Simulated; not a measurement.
Consider this model of liquid or glassy (it is in mid-quench) Si14Y6Al6O46. The frame is taken from the quench, at a set temperature of 1885 K (mean kinetic temperature of the ramp that ends there 1950 K), run with the CHGNet potential and a short-range wall. O atoms were pushed apart under 1.9 Å during the dynamics, to hinder bonds among them. The volume is set by the preparation, not predicted. It is a model cell: composition and starting density were chosen by hand, and all elements were melted together. The stretch lasted under a few ps.

```yaml
crystal:
  lattice:
    - [9.98421, 0.00000, 0.00000]
    - [0.00000, 9.98421, 0.00000]
    - [0.00000, 0.00000, 9.98421]
  atoms:
    - { symbol: Si, position: [0.11187, 0.67676, 0.07821] }
    - { symbol: Si, position: [0.04177, 0.43948, 0.54620] }
    - { symbol: Si, position: [0.20384, 0.04521, 0.83370] }
    - { symbol: Si, position: [0.54101, 0.36347, 0.70215] }
    - { symbol: Si, position: [0.90359, 0.70927, 0.44739] }
    - { symbol: Si, position: [0.31435, 0.52427, 0.62886] }
    - { symbol: Si, position: [0.83316, 0.36712, 0.78768] }
    - { symbol: Si, position: [0.88709, 0.55018, 0.21060] }
    - { symbol: Si, position: [0.86689, 0.62037, 0.91526] }
    - { symbol: Si, position: [0.30663, 0.80301, 0.68503] }
    - { symbol: Si, position: [0.42845, 0.69336, 0.09888] }
    - { symbol: Si, position: [0.46733, 0.41376, 0.00103] }
    - { symbol: Si, position: [0.39242, 0.09240, 0.29521] }
    - { symbol: Si, position: [0.73519, 0.11328, 0.93383] }
    - { symbol: Y, position: [0.96526, 0.83918, 0.72593] }
    - { symbol: Y, position: [0.99909, 0.02138, 0.11504] }
    - { symbol: Y, position: [0.20825, 0.75421, 0.34143] }
    - { symbol: Y, position: [0.19636, 0.08848, 0.51002] }
    - { symbol: Y, position: [0.64261, 0.90389, 0.73905] }
    - { symbol: Y, position: [0.45651, 0.45287, 0.34030] }
    - { symbol: Al, position: [0.25495, 0.24130, 0.06227] }
    - { symbol: Al, position: [0.61708, 0.15059, 0.47891] }
    - { symbol: Al, position: [0.46396, 0.00402, 0.04483] }
    - { symbol: Al, position: [0.86582, 0.00576, 0.48590] }
    - { symbol: Al, position: [0.69212, 0.22776, 0.21979] }
    - { symbol: Al, position: [0.99675, 0.27245, 0.27145] }
    - { symbol: O, position: [0.46318, 0.82792, 0.66840] }
    - { symbol: O, position: [0.55235, 0.21248, 0.63011] }
    - { symbol: O, position: [0.76921, 0.23548, 0.84868] }
    - { symbol: O, position: [0.22642, 0.85911, 0.81540] }
    - { symbol: O, position: [0.87810, 0.38485, 0.22428] }
    - { symbol: O, position: [0.08400, 0.23164, 0.12052] }
    - { symbol: O, position: [0.52595, 0.08510, 0.18851] }
    - { symbol: O, position: [0.77949, 0.62829, 0.33622] }
    - { symbol: O, position: [0.33711, 0.23583, 0.25718] }
    - { symbol: O, position: [0.80873, 0.60840, 0.07056] }
    - { symbol: O, position: [0.75613, 0.09539, 0.37180] }
    - { symbol: O, position: [0.49806, 0.56144, 0.05605] }
    - { symbol: O, position: [0.44816, 0.40650, 0.83171] }
    - { symbol: O, position: [0.92237, 0.36623, 0.63144] }
    - { symbol: O, position: [0.69767, 0.99704, 0.56259] }
    - { symbol: O, position: [0.17347, 0.45129, 0.67516] }
    - { symbol: O, position: [0.81469, 0.99401, 0.85422] }
    - { symbol: O, position: [0.08853, 0.34733, 0.42028] }
    - { symbol: O, position: [0.58725, 0.32314, 0.08233] }
    - { symbol: O, position: [0.00112, 0.59786, 0.50276] }
    - { symbol: O, position: [0.31297, 0.63372, 0.74659] }
    - { symbol: O, position: [0.99851, 0.11068, 0.34577] }
    - { symbol: O, position: [0.24031, 0.13914, 0.71182] }
    - { symbol: O, position: [0.04885, 0.57327, 0.21793] }
    - { symbol: O, position: [0.45433, 0.68985, 0.25867] }
    - { symbol: O, position: [0.29276, 0.95547, 0.26641] }
    - { symbol: O, position: [0.21371, 0.82582, 0.53716] }
    - { symbol: O, position: [0.96525, 0.84592, 0.39368] }
    - { symbol: O, position: [0.69005, 0.43206, 0.74086] }
    - { symbol: O, position: [0.92801, 0.46207, 0.86754] }
    - { symbol: O, position: [0.25625, 0.63282, 0.10063] }
    - { symbol: O, position: [0.05264, 0.02288, 0.90757] }
    - { symbol: O, position: [0.44522, 0.09925, 0.44062] }
    - { symbol: O, position: [0.79886, 0.14777, 0.09385] }
    - { symbol: O, position: [0.62002, 0.30563, 0.37640] }
    - { symbol: O, position: [0.04061, 0.65275, 0.93283] }
    - { symbol: O, position: [0.30477, 0.39139, 0.03030] }
    - { symbol: O, position: [0.98803, 0.99912, 0.62283] }
    - { symbol: O, position: [0.57844, 0.06051, 0.92926] }
    - { symbol: O, position: [0.83479, 0.75288, 0.59593] }
    - { symbol: O, position: [0.76631, 0.72513, 0.84733] }
    - { symbol: O, position: [0.46728, 0.45317, 0.58093] }
    - { symbol: O, position: [0.08254, 0.81688, 0.12599] }
    - { symbol: O, position: [0.31306, 0.09034, 0.96599] }
    - { symbol: O, position: [0.44182, 0.83144, 0.02972] }
    - { symbol: O, position: [0.30866, 0.58729, 0.48234] }
```

All values below come from PBE, scalar-relativistic without spin-orbit coupling (plane waves to 420 eV, PAW). Sampling: the zone centre alone; Fermi-Dirac width 0.1 eV; no spin polarisation.

**Question.** What static pressure (without the ions' kinetic part) does the frame have on this sampling and cutoff?

**Answer.** -1.08 GPa

**Question.** List the forces that the calculation returns.

**Answer.** 
```tsv
atom	Fx	Fy	Fz
Si1	-2.87	-3.19	-1.92
Si2	1.21	-0.32	2.61
Si3	-1.43	-2.98	3.16
Si4	2.09	-1.18	-0.97
Si5	-5.99	-0.29	0.72
Si6	-0.21	0.24	0.32
Si7	-0.88	0.08	-5.11
Si8	-4.03	0.06	0.63
Si9	1.18	-1.36	1.78
Si10	1.04	-3.80	-0.70
Si11	-2.93	-0.20	3.24
Si12	0.61	-1.54	-0.88
Si13	1.51	-3.03	-3.23
Si14	0.86	-3.33	2.65
Y15	1.05	-1.03	4.26
Y16	-0.52	-0.09	0.54
Y17	1.40	-0.43	-0.37
Y18	-1.76	-0.38	-0.42
Y19	0.44	-0.87	0.12
Y20	0.33	0.68	0.66
Al21	-2.08	-2.66	2.93
Al22	0.71	-1.09	0.51
Al23	-0.26	-0.30	-0.43
Al24	-0.10	0.39	-1.78
Al25	-0.85	-0.55	0.49
Al26	2.36	-0.30	1.89
O27	-1.15	0.98	-0.23
O28	0.11	2.58	2.96
O29	1.34	2.42	-1.37
O30	-0.61	3.72	-0.63
O31	-1.99	0.81	-0.05
O32	1.25	-0.66	-0.51
O33	-0.84	-0.88	0.58
O34	4.72	0.02	-0.26
O35	-2.15	2.10	-1.31
O36	1.48	-0.93	1.22
O37	-0.71	2.08	-2.48
O38	1.91	-1.43	-1.90
O39	1.11	-1.13	0.65
O40	-0.85	-0.55	1.17
O41	0.55	-0.10	1.29
O42	-1.61	-1.30	-3.39
O43	-0.77	-0.60	0.79
O44	-0.01	0.06	-0.06
O45	-1.62	1.09	-0.48
O46	2.57	-2.60	0.22
O47	0.27	2.92	-0.82
O48	1.31	-0.71	0.24
O49	-0.18	-0.49	-0.61
O50	0.22	1.79	-1.40
O51	-1.04	-0.60	1.04
O52	0.28	2.23	1.00
O53	0.95	1.90	3.26
O54	0.44	0.54	-0.93
O55	-0.93	0.45	-0.67
O56	-1.21	2.13	1.62
O57	4.88	0.51	0.22
O58	3.07	1.05	-1.09
O59	-0.86	-0.83	2.42
O60	-0.66	-1.26	-1.40
O61	-0.78	0.73	-1.69
O62	-1.59	1.03	-0.25
O63	2.30	1.65	-0.29
O64	0.77	3.25	-3.22
O65	1.13	0.07	-1.07
O66	-0.62	-0.23	-2.13
O67	1.68	-0.63	-0.31
O68	-0.82	-0.47	1.19
O69	-0.85	4.36	2.19
O70	-0.86	0.46	0.47
O71	0.48	1.71	-1.26
O72	-0.98	0.21	-3.44
```
(forces in eV/Å)
